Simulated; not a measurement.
System: Ti vacancy in TiB2 (P6/mmm) (neutral cell). All values below come from PBE, PAW (plane waves to 420 eV).

81-site cell at the relaxed PBE lattice, a 2×2×2 k-point mesh shifted by half a step along c, smearing 0.10 eV, spin-restricted, no finite-size correction. No zero-point or tunnelling terms. Forms of the defect that were not tried may lie lower.

Barriers: single points on a 3×3×3 k-point mesh shifted by half a step along c at the bands' geometries (they differ from the bands' own by up to 0.11 eV, and are uncertain by about as much).

Relaxed starting cell (atoms counted from 1):

```
Ti13B27
1.0
    9.09672     0.00000     0.00000
   -4.54836     7.87799     0.00000
    0.00000     0.00000     9.67231
Ti B
26 54
Cartesian
 -0.00247  -0.00257   3.22352
 -0.00344  -0.00168   6.45075
 -1.50901   2.60874   0.00054
 -1.51794   2.62116   3.22201
 -1.51821   2.62239   6.45075
 -3.04381   5.26511   0.00159
 -3.03694   5.25196   3.22206
 -3.03722   5.25285   6.45240
  3.01052  -0.00264   0.00013
  3.02669  -0.00157   3.22174
  3.02686  -0.00200   6.45221
  1.50406   2.60844   0.00170
  1.51275   2.62126   3.22295
  1.51100   2.62086   6.45258
 -0.00312   5.25000   0.00139
 -0.00268   5.24999   3.22474
 -0.00275   5.25052   6.44923
  6.07979  -0.00253   0.00081
  6.06402  -0.00171   3.22208
  6.06453  -0.00154   6.45144
  4.54519   2.62380   0.00125
  4.54535   2.62398   3.22503
  4.54615   2.62344   6.44967
  3.03837   5.26491   0.00119
  3.03097   5.25128   3.22311
  3.03069   5.25239   6.45244
 -0.00214   1.73688   1.60099
 -0.00277   1.74842   4.83716
 -0.00349   1.73761   8.07189
 -1.51857   4.37434   1.61157
 -1.51854   4.37497   4.83728
 -1.51872   4.37568   8.06288
 -3.04500   7.00602   1.60098
 -3.03531   7.00073   4.83684
 -3.04651   7.00699   8.07308
  3.02354   1.74518   1.61531
  3.02861   1.74834   4.83780
  3.02400   1.74562   8.05979
  1.51338   4.37482   1.61142
  1.51290   4.37470   4.83724
  1.51282   4.37453   8.06299
 -0.00267   7.00037   1.61147
 -0.00289   7.00023   4.83718
 -0.00283   7.00038   8.06281
  6.06698   1.74536   1.61478
  6.06223   1.74834   4.83682
  6.06765   1.74544   8.05927
  4.54532   4.38093   1.61525
  4.54538   4.37551   4.83769
  4.54526   4.38131   8.06006
  3.03992   7.00658   1.59998
  3.02955   7.00058   4.83627
  3.03928   7.00600   8.07203
  1.50220   0.86659   1.60036
  1.51336   0.87308   4.83702
  1.50242   0.86700   8.07280
 -0.00237   3.49255   1.61572
 -0.00292   3.49822   4.83726
 -0.00331   3.49340   8.05845
 -1.52396   6.12792   1.61587
 -1.51968   6.12559   4.83675
 -1.52440   6.12851   8.05874
  4.54515   0.87350   1.61134
  4.54549   0.87367   4.83738
  4.54609   0.87371   8.06279
  3.02996   3.49866   1.61141
  3.02987   3.49876   4.83748
  3.02959   3.49867   8.06314
  1.51922   6.12828   1.61590
  1.51387   6.12561   4.83742
  1.51812   6.12859   8.05940
  7.58843   0.86656   1.60130
  7.57759   0.87311   4.83732
  7.58882   0.86800   8.07398
  6.06134   3.49893   1.61129
  6.06113   3.49905   4.83709
  6.06111   3.49944   8.06324
  4.54553   6.13672   1.60180
  4.54555   6.12498   4.83735
  4.54519   6.13645   8.07151
```

End state 1 differs by these moves (Å; atoms that move under 0.08 Å are left out):

```
atom  element     Δx    Δy    Δz
----  -------  -----  ----  ----
9          Ti  -3.00  0.00  0.00
```

Task: Predict the forward and backward barriers to end state 1 from PBE, PAW.

Result: forward 5.88 eV, backward 5.88 eV; at the saddle point atom 9 has neighbours 4 B at 2.09; 2 Ti at 2.68 Å. The saddle point's order was not checked, and it lies on a symmetry element of the cell, where a band can be held.

End state 2 differs by these moves (Å; atoms that move under 0.08 Å are left out):

| atom | element | Δx | Δy | Δz |
|---|---|---|---|---|
| 1 | Ti | 0.00 | 0.00 | -3.22 |

Task: What is the computed forward and backward barriers to end state 2 (PBE, PAW)?

Result: forward 8.48 eV, backward 8.48 eV; at the saddle point atom 1 has neighbours 6 B at 1.97 Å. The saddle point's order was not checked, and it lies on a symmetry element of the cell, where a band can be held.
